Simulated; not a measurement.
Cl on the 1x1 (111) surface of ScAl3 (cut with top plane 3 Al + Sc), one in a 1x1 cell, started at the site 'hollow Al-Al-Sc over Al at depth 4.9 Å'

Host crystal: ScAl3, a metal or without a clear band gap (PBE).

All values below come from PBE (plane waves to 420 eV, PAW).

Slab: 17 atoms, 7.4 Å thick at the start under the adsorbate (thin: gaps and levels are the slab's own); k 6x6x1, smearing 0.1 eV, dipole-corrected; 8 atoms held, the rest relaxed; start symmetry kept, larger cells not searched; no spin, no spin-orbit, no U, no dispersion correction. At the end it is bonded to Sc. In PBE it is, or lies within 0.03 eV of, the lowest of the starts that converged.

The adsorption energy against ½ Cl2(g) is -54.2 kcal/mol and the work function of the top face comes out as 4.45 eV. The change of the work function comes out as 0.21 eV and the change of the step from the bottom to the top vacuum level, against the clean slab is 0.21 eV. The energy released by relaxation is 0.21 eV and the height of the binding atom over the mean of the host atoms within 0.3 Å of the top one is 1.926 Å. The nearest host atoms of the binding atom comes out as Sc at 2.55 Å, Al at 2.61 Å, Al at 2.61 Å and the largest move of a host atom is 0.13 Å. The caution comes out as the clean host was not checked against rearrangement in a larger or rattled cell and the cost is roughly 6 core-minutes.

A negative adsorption energy means that the adsorbate is more stable on the surface than in its reference.
